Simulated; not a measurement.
The starting structures come from a database of crystals and need not be the phases stable at ambient conditions.

 Where the default PAW files enter, the runs use the earlier of the program's two default sets.

Input:

```
CELL_PARAMETERS angstrom
      4.81270     0.00000     0.00000
      0.86289     4.96659     0.00000
      0.00000     0.00000     4.87188
ATOMIC_POSITIONS crystal
  Ti 0.72256 0.71315 0.44719
  Ti 0.27744 0.28685 0.55281
  Ti 0.27744 0.78685 0.94719
  Ti 0.72256 0.21315 0.05281
  O  0.55464 0.96677 0.74237
  O  0.44536 0.03323 0.25763
  O  0.44536 0.53323 0.24237
  O  0.55464 0.46677 0.75763
  O  0.93616 0.35156 0.32303
  O  0.06384 0.64844 0.67697
  O  0.06384 0.14844 0.82303
  O  0.93616 0.85156 0.17697
```

Space group of this cell: P2_1/c. The cell is taken as given; by r2SCAN its mean pressure is -1.4 GPa.

The numbers are results of r2SCAN (plane waves, PAW), not measurements.

The current runs along the normal of the first two printed vectors; no spin-orbit coupling. Scaled by the factor s: the length along the current (ions clamped). Meshes 6×6×6 and 6×6 across the current in all rows.

```csv
s,mean pressure (GPa),band gap (eV)
0.97,7.3,2.77
1.00,-1.4,2.67
1.03,-8.8,?
```

**Question.** Take the slope of the band gap against ln s from the two given rows, extrapolate to s = 1.03, and say what the run there gives.

**Answer.** Slope = (2.77 − 2.67) / ln 0.97 = -3.28 eV. The line gives 2.67 + (-3.28) × ln 1.03 = 2.57 eV. The run gives 2.48 eV, 0.09 eV under the line, 96 % of the predicted step.
